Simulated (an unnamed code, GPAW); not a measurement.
A GPAW input for a self-consistent single point of K₂BrCl (R-3m, 4 atoms in the cell) (DFT PBEsol, plane waves, GPAW PAW datasets PBEsol (made by gpaw-setup)):

```python
from ase import Atoms
from ase.units import GPa
from gpaw import GPAW

atoms = Atoms(['K', 'K', 'Br', 'Cl'],
              cell=[[2.265583, 1.308035, 7.417155],
                    [-2.265583, 1.308035, 7.417155],
                    [0.000000, -2.616069, 7.417155]],
              scaled_positions=[[0.746186, 0.746186, 0.746186],
                                [0.253814, 0.253814, 0.253814],
                                [0.500000, 0.500000, 0.500000],
                                [0.000000, 0.000000, 0.000000]],
              pbc=True)

calc = GPAW(mode={'name': 'pw', 'ecut': 600},
            xc='PBEsol',
            kpts=(7, 7, 7),
            occupations={'name': 'fermi-dirac', 'width': 0.05},
            nbands=-4,
            convergence={'density': 1e-05, 'energy': 1e-05, 'bands': -2},
            symmetry={'symmorphic': False, 'tolerance': 0.0005},
            maxiter=100,
            txt='-')

atoms.calc = calc

energy = atoms.get_potential_energy()
print('Energy (eV):', round(energy, 6))
forces = atoms.get_forces()
print('Forces (eV/Ang):')
print(forces.round(5))
stress = atoms.get_stress()
print('Stress (GPa, Voigt):', (stress / GPa).round(4))
```

Give the unnamed-code input for the same structure, mesh, smearing and functional.

This is the input that was run; spellings and numerical settings could be chosen otherwise.

Unnamed-code input:
```yaml
crystal:
  lattice:
    - [2.265583, 1.308035, 7.417155]
    - [-2.265583, 1.308035, 7.417155]
    - [0.000000, -2.616069, 7.417155]
  atoms:
    - { symbol: K, position: [0.746186, 0.746186, 0.746186] }
    - { symbol: K, position: [0.253814, 0.253814, 0.253814] }
    - { symbol: Br, position: [0.500000, 0.500000, 0.500000] }
    - { symbol: Cl, position: [0.000000, 0.000000, 0.000000] }
kpoints:
  mp_grid: { grid: [7, 7, 7] }
hamiltonian:
  xc: pbesol
  pseudopotentials: { paw: { folder: ./paw }, kind: paw }
scf:
  occupations: { method: fermi_dirac, width: 0.0037 Ry }
output:
  forces: true
  eigenvalues: true
  stress: true
```

Basis, cutoffs, solver keys and any potentials are the target program's own. This input uses DFT, PBEsol, plane waves, PAW files made with PBE. The width in Ry is rounded to four decimals. Both were run: pressure -0.18 GPa in GPAW and -0.13 in the unnamed code; largest force 0.010 eV/Å in GPAW and 0.010 in the unnamed code; gap on the mesh 4.498 eV in GPAW and 4.494 in the unnamed code. The unnamed code's pressure is the one without its finite-basis correction.

On GPAW: the starting cell comes from a database of computed structures (which also holds hypothetical and non-ambient phases and stackings), without a prior relaxation at this level. Its lattice was rescaled by a random factor within 2.5 % of one.

On the unnamed code: the starting cell comes from a database of computed structures (which also holds hypothetical and non-ambient phases and stackings), without a prior relaxation at this level. Its lattice was rescaled by a random factor within 2.5 % of one.
